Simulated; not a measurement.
## BAs: response to strain

Start from BAs in the zinc blende structure (space group F-43m, No. 216; a = 4.809 Å). Axes: x, y, z lie along the cube axes.

Strains are applied to the cell and any free atomic positions relax; under biaxial strain the out-of-plane vector relaxes too; under stress the whole cell relaxes.

Levels (PAW, earlier PAW set): PBE (420 eV, no spin-orbit coupling); r2SCAN (500 eV, no spin-orbit coupling).

The base cell above is that of PBE; each level relaxes its own structures.

Notes on the quantities. energy relative to the base: free energy F.

```tsv
case	energy relative to the base, PBE	energy relative to the base, r2SCAN
biaxial strain −2.40 %, plane normal [001], relaxed out of plane	+16 meV/atom	+17 meV/atom
biaxial strain −2.16 %, plane normal [001], relaxed out of plane	+13 meV/atom	+14 meV/atom
biaxial strain +2.27 %, plane normal [110], relaxed out of plane	+15 meV/atom	+15 meV/atom
biaxial strain +2.68 %, plane normal [111], relaxed out of plane	+20 meV/atom	+22 meV/atom
isotropic strain −0.71 %	+2.6 meV/atom	+2.8 meV/atom
uniaxial strain ε_xx = +1.28 %	+1.9 meV/atom	+2.0 meV/atom
uniaxial strain ε_xx = +2.63 %	+7.8 meV/atom	+8.4 meV/atom
strain tensor (xx, yy, zz, yz, xz, xy) = (+1.33, +0.18, +0.74, −0.59, +0.00, +0.59) %	+5.1 meV/atom	+5.4 meV/atom
tensor shear ε_yz = +0.55 %	+0.8 meV/atom	+0.8 meV/atom
uniaxial stress, 2 GPa tension along z	+0.7 meV/atom	+0.6 meV/atom
uniaxial stress, 8 GPa compression along x	+12 meV/atom	+11 meV/atom
tensor shear ε_xy = −0.66 %	+1.1 meV/atom	+1.2 meV/atom
```

The two levels differ by at most about 1.3 meV/atom. They put the cases in the same order.

A biaxial case was relaxed in a doubled cell and then solved in the primitive one. Stability under load was not tested beyond the relaxation.
